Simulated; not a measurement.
Start of a relaxation of Ga(As,Sb) alloy cell Ga4AsSb3 (zinc blende start), prepared with a machine-learned potential:

```yaml
crystal:
  lattice:
    - [-0.00101, 6.09996, 6.09962]
    - [6.09996, -0.00101, 6.09962]
    - [6.09895, 6.09895, 0.00000]
  atoms:
    - { symbol: Ga, position: [0.00077, 0.00077, 0.99923] }
    - { symbol: Ga, position: [0.98944, 0.98944, 0.51056] }
    - { symbol: Ga, position: [0.00517, 0.50517, 0.98296] }
    - { symbol: Ga, position: [0.00517, 0.50517, 0.50669] }
    - { symbol: Ga, position: [0.50517, 0.00517, 0.98296] }
    - { symbol: Ga, position: [0.50517, 0.00517, 0.50669] }
    - { symbol: Ga, position: [0.50077, 0.50077, 0.99923] }
    - { symbol: Ga, position: [0.48944, 0.48944, 0.51056] }
    - { symbol: Sb, position: [0.12501, 0.12501, 0.12817] }
    - { symbol: Sb, position: [0.12501, 0.12501, 0.62181] }
    - { symbol: Sb, position: [0.12327, 0.62327, 0.12673] }
    - { symbol: As, position: [0.12616, 0.62616, 0.62384] }
    - { symbol: Sb, position: [0.62327, 0.12327, 0.12673] }
    - { symbol: As, position: [0.62616, 0.12616, 0.62384] }
    - { symbol: Sb, position: [0.62501, 0.62501, 0.12817] }
    - { symbol: Sb, position: [0.62501, 0.62501, 0.62181] }
```

These are PBE (plane waves to 420 eV, PAW) values and carry that method's errors. No spin–orbit coupling. Its k-point mesh 4×4×4, Fermi–Dirac width 0.01 eV.

Held fixed: nothing of the cell; free forces relaxed under 0.03 eV/Å.

Problem. What does it relax into, and how much energy is released?

Solution. The energy falls by 0.032 eV, and the end has space group Amm2, which the start had and the run cannot lower.

```yaml
crystal:
  lattice:
    - [0.00087, 6.09900, 6.10535]
    - [6.09900, 0.00087, 6.10535]
    - [6.09988, 6.09988, 0.00000]
  atoms:
    - { symbol: Ga, position: [0.00015, 0.00015, 0.99985] }
    - { symbol: Ga, position: [0.99143, 0.99143, 0.50857] }
    - { symbol: Ga, position: [0.00439, 0.50439, 0.98534] }
    - { symbol: Ga, position: [0.00439, 0.50439, 0.50589] }
    - { symbol: Ga, position: [0.50439, 0.00439, 0.98534] }
    - { symbol: Ga, position: [0.50439, 0.00439, 0.50589] }
    - { symbol: Ga, position: [0.50015, 0.50015, 0.99985] }
    - { symbol: Ga, position: [0.49143, 0.49143, 0.50857] }
    - { symbol: Sb, position: [0.12515, 0.12515, 0.12445] }
    - { symbol: Sb, position: [0.12515, 0.12515, 0.62525] }
    - { symbol: Sb, position: [0.12441, 0.62441, 0.12559] }
    - { symbol: As, position: [0.12494, 0.62494, 0.62506] }
    - { symbol: Sb, position: [0.62441, 0.12441, 0.12559] }
    - { symbol: As, position: [0.62494, 0.12494, 0.62506] }
    - { symbol: Sb, position: [0.62515, 0.62515, 0.12445] }
    - { symbol: Sb, position: [0.62515, 0.62515, 0.62525] }
```
